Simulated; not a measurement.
**monolayer 1H MoSe2: the defect Sn on the Mo site (Sn_Mo)**

Calculation: PBE, PAW (plane waves to 420 eV). Details: 48-site cell; 3×3×1 Γ-centred k-points; start: the Mo site; no spin–orbit coupling; not converged in cell size.

Neighbours after relaxation, in Å: of the Sn atom: Se 2.69, Se 2.69, Se 2.69, Se 2.69, Se 2.69, Se 2.69.

Formation energies E_f are those of the neutral cell. Chemical conditions: Se-rich (Δμ(Mo) = -2.05 eV, Δμ(Sn) = -1.07 eV, bounded by SnSe2 (P-3m1); only phases computed here count, gases as isolated molecules at 0 K). Reference phases: Mo: bcc Mo, Sn: beta tin.

```json
[
 {"charge": "0", "moment (μB)": "not spin-polarised", "point group": "D3h", "largest move off a lattice site (Å)": "0.19", "E_f, Se-rich (eV)": "3.38"}
]
```

Point groups are those of the whole cell at tolerances of 0.03 and 0.1 Å ("near" where only the looser one holds); none is given for unsettled states.

All states together cost around 2.6 core-hours (rough).
